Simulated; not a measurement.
## Au: H on a Au site, symmetric start

Base system: a 12-atom supercell of Au in the fcc (Cu type) structure (space group Fm-3m, No. 225; a = 4.083 Å) at its relaxed geometry.

Modification: a neutral H on a Au site, symmetric start, atoms relaxed at fixed cell.

Computed with PBEsol, no spin-orbit coupling, earlier PAW set. k-mesh 7×5×7 (Γ-centred); smearing 0.05 eV (Fermi–Dirac).

```json
[
 {"quantity": "energy gained by relaxation", "base": "–", "changed": "0.05 eV", "shift": "–"},
 {"quantity": "largest displacement of a host atom from its site in the perfect cell", "base": "–", "changed": "0.04 Å", "shift": "–"},
 {"quantity": "mean distance from the defect site to its nearest host atoms", "base": "289 pm", "changed": "286 pm", "shift": "-3 pm"}
]
```

In so small a cell the defect repeats every few ångströms: this is an ordered compound, not a dilute defect. The defect started on the symmetric site and kept its symmetry, so it may sit on a saddle. All final runs are without spin polarisation. The defect cell is not spin-polarised.
